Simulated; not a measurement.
Start of a relaxation of (Zn,Hg)Se alloy cell Hg3ZnSe4 (zinc blende start), prepared with a machine-learned potential:

```yaml
crystal:
  lattice:
    - [0.00000, 6.14186, 6.14186]
    - [6.14734, -0.00253, 6.14438]
    - [6.14734, 6.14438, -0.00253]
  atoms:
    - { symbol: Hg, position: [0.99991, 0.00809, 0.99209] }
    - { symbol: Zn, position: [0.99826, 0.00174, 0.50174] }
    - { symbol: Hg, position: [0.00459, 0.49541, 0.99541] }
    - { symbol: Hg, position: [0.99991, 0.49209, 0.50809] }
    - { symbol: Hg, position: [0.49991, 0.00809, 0.99209] }
    - { symbol: Zn, position: [0.49826, 0.00174, 0.50174] }
    - { symbol: Hg, position: [0.50459, 0.49541, 0.99541] }
    - { symbol: Hg, position: [0.49991, 0.49209, 0.50809] }
    - { symbol: Se, position: [0.11797, 0.11585, 0.14821] }
    - { symbol: Se, position: [0.13805, 0.11195, 0.61195] }
    - { symbol: Se, position: [0.12333, 0.62667, 0.12667] }
    - { symbol: Se, position: [0.11797, 0.64821, 0.61585] }
    - { symbol: Se, position: [0.61797, 0.11585, 0.14821] }
    - { symbol: Se, position: [0.63805, 0.11195, 0.61195] }
    - { symbol: Se, position: [0.62333, 0.62667, 0.12667] }
    - { symbol: Se, position: [0.61797, 0.64821, 0.61585] }
```

The numbers are results of PBE (plane waves to 420 eV, PAW), not measurements. Scalar-relativistic, without spin–orbit coupling. Its k-point mesh 4×4×4, Fermi–Dirac width 0.01 eV.

Held fixed: nothing of the cell; free forces relaxed under 0.03 eV/Å.

### Question
What does it relax into, and how much energy is released?

### Answer
The energy falls by 0.034 eV, and the end has space group Amm2, which the start had and the run cannot lower.

```yaml
crystal:
  lattice:
    - [0.00000, 6.11392, 6.11392]
    - [6.14329, -0.00699, 6.12092]
    - [6.14329, 6.12092, -0.00699]
  atoms:
    - { symbol: Hg, position: [0.00019, 0.00378, 0.99584] }
    - { symbol: Zn, position: [0.99962, 0.00038, 0.50038] }
    - { symbol: Hg, position: [0.00221, 0.49779, 0.99779] }
    - { symbol: Hg, position: [0.00019, 0.49584, 0.50378] }
    - { symbol: Hg, position: [0.50019, 0.00378, 0.99584] }
    - { symbol: Zn, position: [0.49962, 0.00038, 0.50038] }
    - { symbol: Hg, position: [0.50221, 0.49779, 0.99779] }
    - { symbol: Hg, position: [0.50019, 0.49584, 0.50378] }
    - { symbol: Se, position: [0.11791, 0.11876, 0.14541] }
    - { symbol: Se, position: [0.13738, 0.11262, 0.61262] }
    - { symbol: Se, position: [0.12458, 0.62542, 0.12542] }
    - { symbol: Se, position: [0.11791, 0.64541, 0.61876] }
    - { symbol: Se, position: [0.61791, 0.11876, 0.14541] }
    - { symbol: Se, position: [0.63738, 0.11262, 0.61262] }
    - { symbol: Se, position: [0.62458, 0.62542, 0.12542] }
    - { symbol: Se, position: [0.61791, 0.64541, 0.61876] }
```
